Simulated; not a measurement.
```xyz
2
Lattice="0.0000 3.2452 3.2452 3.2452 0.0000 3.2452 3.2452 3.2452 0.0000" Properties=species:S:1:pos:R:3 pbc="T T T"
Te     1.6226     1.6226     1.6226
Cd     0.0000     0.0000     0.0000
```

 Spin-orbit coupling is not included.

Problem. List the harmonic phonon frequencies (cm⁻¹; finite displacements on a 6×6×6 mesh, PBEsol functional, plane-wave PAW, k mesh 6×6×6) at q = (0.167, -0.500, -0.333), (0.000, 0.000, -0.500), (0.000, 0.167, -0.167), in fractions of this cell's reciprocal vectors. At Γ leave out the LO-TO shift.

Solution. 
- (0.167, -0.500, -0.333): 41, 46, 120, 121, 147, 152
- (0.000, 0.000, -0.500): 28, 28, 106, 143, 144, 144
- (0.000, 0.167, -0.167): 26, 37, 69, 142, 143, 156

The PAW data sets were generated under PBE and serve the other functionals too.
